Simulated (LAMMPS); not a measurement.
Lattice thermal conductivity of random alloys, Si (diamond structure) with a share x of Si sites Ge, at 300 K, 101 to 103 Å from hot to cold slab.

All values are model results, not measurements: classical MD, pair style tersoff, file SiCGe.tersoff (SiCGe.tersoff-Si(D)-Ge), run in LAMMPS.

```json
[
 {"x": "0.1", "conductivity": "2.2 ± 0.2 W/(m K)"},
 {"x": "0.25", "conductivity": "1.0 ± 0.1 W/(m K)"},
 {"x": "0.5", "conductivity": "0.75 ± 0.06 W/(m K)"},
 {"x": "0.75", "conductivity": "1.26 ± 0.05 W/(m K)"},
 {"x": "0.9", "conductivity": "1.85 ± 0.09 W/(m K)"}
]
```

Caution: lattice part alone, classical nuclei, a finite length. In Si–Ge alloys much of the heat is carried by phonons with paths far longer than this cell, so these values lie well below those of the bulk alloys.

The random arrangement on this lattice is imposed. Si and Ge do mix at all compositions.

Errors shown are sampling errors alone.
